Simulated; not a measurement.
A periodic model of molten In$_{9}$Ga$_{9}$Zn$_{9}$O$_{36}$H: The frame is taken from the liquid, at a set temperature of 2300 K (mean kinetic temperature of the stretch 2303 K), run with the CHGNet potential and a short-range wall. O atoms were pushed apart under 1.9 Å during the dynamics, to hinder bonds among them. The volume is set by the preparation, not predicted. It is a model cell: composition and starting density were chosen by hand, and all elements were melted together. Formal charges leave 1 electron over. Levels lie close to the Fermi energy in this frame, and no moments were tried. The stretch lasted under a few ps.

```
Ga9In9Zn9HO36
1.0
    9.28391     0.00000     0.00000
    0.00000     9.28391     0.00000
    0.00000     0.00000     9.28391
In Ga Zn O H
9 9 9 36 1
Cartesian
  1.49131   3.26311   1.15638
  8.82975   6.97852   6.02583
  6.78442   4.94601   8.54247
  9.07385   1.68198   3.79382
  4.22651   4.83676   7.77561
  0.24055   6.20200   2.52905
  7.77537   1.07334   0.28054
  6.02737   7.81258   7.36804
  0.47816   5.65133   8.56631
  1.55245   0.37344   1.74331
  6.22865   6.94847   3.89661
  1.61243   4.98228   4.69543
  4.25472   2.75607   0.62005
  5.31800   8.87076   1.05214
  5.64896   2.05553   7.12520
  0.08213   1.97084   6.98605
  1.60223   8.79514   4.68355
  7.36669   4.27565   5.07687
  1.95320   8.45078   8.02497
  8.07948   8.87005   2.20690
  3.87495   2.46169   3.48492
  6.67455   4.31495   2.07029
  2.98149   1.98297   5.83606
  4.59209   5.28010   4.84964
  6.48307   1.37890   3.83367
  3.41902   6.18917   1.16613
  4.49952   9.23978   5.31358
  1.32748   7.53883   1.17773
  0.09961   8.99482   5.63754
  0.04854   0.68042   8.29133
  1.19583   2.15741   5.43957
  3.38163   9.11046   0.04586
  7.03906   1.77056   5.76059
  8.82836   4.98933   5.64812
  1.46219   6.89702   4.11440
  5.99107   4.37967   6.61969
  4.15269   2.54149   7.96303
  2.75289   2.14548   1.73780
  4.80675   7.37210   2.14307
  2.78647   0.39291   3.56841
  5.09044   4.30439   0.62725
  6.78131   2.58699   8.54347
  4.84422   1.81169   4.98845
  0.31777   9.18852   3.18870
  8.25359   5.67554   1.04679
  0.24133   1.65943   1.50640
  5.56687   0.37170   7.16817
  7.70942   3.06201   3.20362
  6.58921   8.83621   3.62404
  3.04283   0.17874   6.66647
  3.86340   4.50870   3.07674
  4.96446   7.19077   5.26465
  1.52304   7.01239   7.10868
  0.83009   4.01526   3.21607
  7.80392   6.62968   7.75614
  6.21597   5.17294   3.97995
  2.79057   4.58185   5.99184
  7.05123   8.50214   0.82463
  4.56840   6.54918   8.48059
  8.12705   6.51789   3.69716
  0.22794   3.44814   8.15309
  2.39921   5.24212   8.85868
  5.23992   1.39905   1.75768
  3.37313   0.75130   0.02481
```

Method: PBE, scalar-relativistic without spin-orbit coupling (plane waves to 420 eV, PAW). Sampling: the zone centre alone; Fermi-Dirac width 0.1 eV; no spin polarisation, though the count of electrons is odd. One k-point is coarse where levels lie close to the Fermi energy, as here: forces can move by some tenths of an eV/Å on a denser mesh.

### Question
What static pressure (without the ions' kinetic part) does the frame have on this sampling and cutoff?

### Answer
7.88 GPa

### Question
What forces act on the atoms?

### Answer

```csv
atom,Fx,Fy,Fz
In1,-6.45,7.30,-3.01
In2,2.15,2.44,-2.31
In3,1.97,-1.34,1.23
In4,1.29,3.36,2.59
In5,-4.79,-3.14,-2.75
In6,3.97,-0.03,-2.29
In7,0.57,3.21,-2.66
In8,-0.96,-2.31,0.44
In9,-0.26,0.30,-0.47
Ga10,2.62,-3.50,0.66
Ga11,0.75,4.40,-2.69
Ga12,-0.29,0.09,-0.30
Ga13,1.37,-3.06,0.43
Ga14,-4.27,-0.73,2.66
Ga15,3.38,3.24,-1.76
Ga16,-0.20,0.00,-0.18
Ga17,1.42,-1.42,0.17
Ga18,-1.09,-2.76,-0.20
Zn19,0.75,2.05,0.75
Zn20,0.13,-2.51,3.61
Zn21,-0.57,0.81,-1.30
Zn22,-0.06,0.45,0.27
Zn23,0.14,0.35,1.33
Zn24,-3.84,-1.23,0.47
Zn25,-0.90,1.04,0.57
Zn26,0.63,0.82,0.38
Zn27,-0.51,-2.04,-0.21
O28,0.20,0.76,-0.20
O29,-1.31,-0.11,1.17
O30,0.61,-0.82,-0.52
O31,-2.34,0.44,-0.13
O32,0.31,-2.50,1.46
O33,3.31,2.19,-0.15
O34,2.73,-0.75,0.85
O35,0.92,-1.45,1.26
O36,0.23,-0.05,-0.62
O37,-2.72,1.73,1.31
O38,5.58,-3.98,0.71
O39,0.06,-0.32,-0.55
O40,-0.08,0.12,-0.06
O41,1.66,1.91,0.77
O42,0.71,0.32,1.04
O43,-1.46,1.14,-0.15
O44,0.31,-1.93,-1.26
O45,-1.47,-2.11,-2.19
O46,-1.47,0.30,-0.32
O47,-0.15,-3.85,0.73
O48,-2.14,0.29,0.65
O49,0.40,-0.58,-0.25
O50,-1.08,-0.05,-1.65
O51,-0.75,-0.95,0.50
O52,0.69,0.98,1.26
O53,-2.45,-2.42,-0.63
O54,0.79,0.96,-0.45
O55,-1.18,0.44,0.54
O56,0.13,-2.89,-1.38
O57,1.91,-0.49,-0.20
O58,0.09,-0.75,-2.86
O59,2.77,3.93,0.56
O60,-4.05,2.56,3.10
O61,0.23,1.00,1.00
O62,1.47,-1.64,3.12
O63,0.55,0.29,-1.06
H64,0.06,2.49,-0.79
```
(forces in eV/Å)
